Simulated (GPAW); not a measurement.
Input and output of a self-consistent single point for a defect of Au (1 atoms in the cell) (GPAW).

Method: LDA (Perdew-Wang 92), GPAW PAW datasets LDA (gpaw-data 1.0.1) (plane waves; GPAW).

The change in words: 2 x 1 x 1 supercell, one Au atom taken out, nothing relaxed; kpts: 12 12 12 → 6 12 12. Reference geometry (body-centred cubic Au, a hypothetical phase; real gold is face-centred cubic):
```yaml
crystal:
  lattice:
    - [-1.64898, 1.64898, 1.64898]
    - [1.64898, -1.64898, 1.64898]
    - [1.64898, 1.64898, -1.64898]
  atoms:
    - { symbol: Au, position: [0.00000, 0.00000, 0.00000] }
```

Reference input (self-consistent single point, DFT LDA (Perdew-Wang 92), plane waves, GPAW PAW datasets LDA (gpaw-data 1.0.1)): mode = pw; ecut = 550 eV; xc = LDA; kpts = 12 12 12; mesh shift (steps) = 0 0 0; occupations.name = fermi-dirac; occupations.width = 0.1 eV; nbands = -7; convergence.density = 1e-05 e/electron; convergence.energy = 1e-05 eV/electron; symmetry.symmorphic = false; symmetry.tolerance = 0.0005. This run's input differs from it in these lines:

```diff
@@ -5,6 +5,6 @@
 atoms = Atoms(['Au'],
-              cell=[[-1.648984, 1.648984, 1.648984],
+              cell=[[-3.297968, 3.297968, 3.297968],
                     [1.648984, -1.648984, 1.648984],
                     [1.648984, 1.648984, -1.648984]],
-              positions=[[0.000000, 0.000000, 0.000000]],
+              positions=[[-1.648984, 1.648984, 1.648984]],
               pbc=True)
@@ -13,3 +13,3 @@
             xc='LDA',
-            kpts={'size': (12, 12, 12), 'gamma': True},
+            kpts={'size': (6, 12, 12), 'gamma': True},
             occupations={'name': 'fermi-dirac', 'width': 0.1},
```

Output (repeated stretches shortened):

```
     iter     time        total  log10-change:
                         energy   eigst   dens
iter:   1 --:--:--    -3.583199
iter:   2 --:--:--    -3.513480   -2.54  -1.31
iter:   3 --:--:--    -3.330651   -1.49  -1.36
iter:   4 --:--:--    -3.325514   -3.71  -1.91
iter:   5 --:--:--    -3.316257   -2.55  -1.94
iter:   6 --:--:--    -3.311916   -3.50  -2.26
iter:   7 --:--:--    -3.312235   -4.75  -3.15
iter:   8 --:--:--    -3.311893   -4.45  -2.78
iter:   9 --:--:--    -3.311892   -6.35  -3.78
iter:  10 --:--:--    -3.311892c  -6.31  -3.87
iter:  11 --:--:--    -3.311891c  -6.70  -3.90
iter:  12 --:--:--    -3.311891c  -8.35c -4.70
iter:  13 --:--:--    -3.311891c  -9.46c -4.93
iter:  14 --:--:--    -3.311891c  -9.92c -4.99
iter:  15 --:--:--    -3.311891c  -9.51c -5.02c
Converged after 15 iterations.

Dipole moment: (-0.000000, 0.000000, 0.000000) |e|*Ang

Energy contributions relative to reference atoms: (reference = -516313.572935)

Kinetic:        -17.782187
Potential:      +14.565745
External:        +0.000000
XC:              -0.186001
Entropy (-ST):   -0.009945
Local:           +0.095525
SIC:             +0.000000
--------------------------
Free energy:     -3.316863
Extrapolated:    -3.311891

Showing only first 2 kpts
 Kpt  Band  Eigenvalues  Occupancy
  0     3     -1.02313    2.00000
  0     4     -0.62727    2.00000
  0     5     -0.41669    2.00000
  0     6      4.79883    0.00000

  1     3     -1.19429    2.00000
  1     4     -0.67861    2.00000
  1     5     -0.62785    2.00000
  1     6      5.20647    0.00000

Fermi level: 0.94372

No gap
No difference between direct/indirect transitions
Energy (eV): -3.311891

Forces in eV/Ang:
  0 Au    0.00000   -0.00000   -0.00000

Stress tensor:
     0.101079     0.000000     0.000000
     0.000000     0.050824    -0.042924
     0.000000    -0.042924     0.050824
Stress (GPa, Voigt): [16.1947  8.143   8.143  -6.8772  0.      0.    ]
```

The run converged in 15 iterations. GPAW prints stress with tension positive. Against the reference run the free energy goes up by 995 meV/atom. Every second atom is missing in this small cell, so this is not the formation energy of an isolated vacancy.

The starting cell comes from a database of computed structures (which also holds hypothetical and non-ambient phases and stackings), without a prior relaxation at this level. Its lattice was rescaled by up to half a per cent.

Cost on one core of a shared machine: roughly 60 s.
